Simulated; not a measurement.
# A worked fit of the energy against the cutoff, with one run withheld: TiC (I4mm, 2 atoms in the cell)

```yaml
crystal:
  lattice:
    - [0.00000, 2.15850, 2.15850]
    - [2.15850, 0.00000, 2.15850]
    - [2.15850, 2.15850, 0.00000]
  atoms:
    - { symbol: Ti, position: [0.01158, 0.01158, 0.98842] }
    - { symbol: C, position: [0.50000, 0.50000, 0.50000] }
```

Computed with PBE, PAW files (plane waves).

Base settings: basis.ecutwfc = 420 eV; kpoints.mp_grid.grid = 13 13 13; hamiltonian.xc = pbe; hamiltonian.pseudopotentials = {kind: paw} (the program's default PAW files); scf.occupations.method = fermi_dirac; scf.occupations.width = 0.1 eV.

The last step of the ladder, which sets the zero, is basis.ecutwfc = 1010 eV.

The starting cell has typed, rounded lattice constants, without a prior relaxation at this level. Its lattice was rescaled by up to half a per cent. One atom was moved a little off its site on purpose. Spin polarisation is off.

An empirical form for the window shown: the miss falls exponentially with the largest wave vector, which goes as √cutoff: ln(ΔF) = a + b·√cutoff.

| basis.ecutwfc | √cutoff (√eV) | F less the last step's (meV/atom) | ln of it |
|---|---|---|---|
| 230 eV | 15.166 | 852.33 | 6.748 |
| 250 eV | 15.811 | 478.01 | 6.170 |
| 295 eV | 17.176 | ? | ? |
| 335 eV | 18.303 | 21.48 | 3.067 |
| 380 eV | 19.494 | 6.51 | 1.873 |

### Question
Fit the line to the 4 rows given and predict the withheld one.

### Answer
Means: x̄ = 17.194, ȳ = 4.4645. Σ(x − x̄)(y − ȳ) = -14.50 and Σ(x − x̄)² = 12.55, so b = -1.156 and a = ȳ − b·x̄ = 24.341; ΔF halves for each 0.60 in √cutoff. The largest residual of the fitted rows is 0.12. At x = 17.176 the line gives 4.486, that is 88.8 meV/atom. The run gave 92.57 meV/atom, a miss of 3.77 meV/atom (4 %). The table is a window of a longer ladder. The rows were chosen because the form fits them, the withheld one included, so this shows the method and is no test of the form.

Left out of this page: 10 runs of the series outside the window shown, repeating another row's setting, or not comparable.

Keys are those of the program.
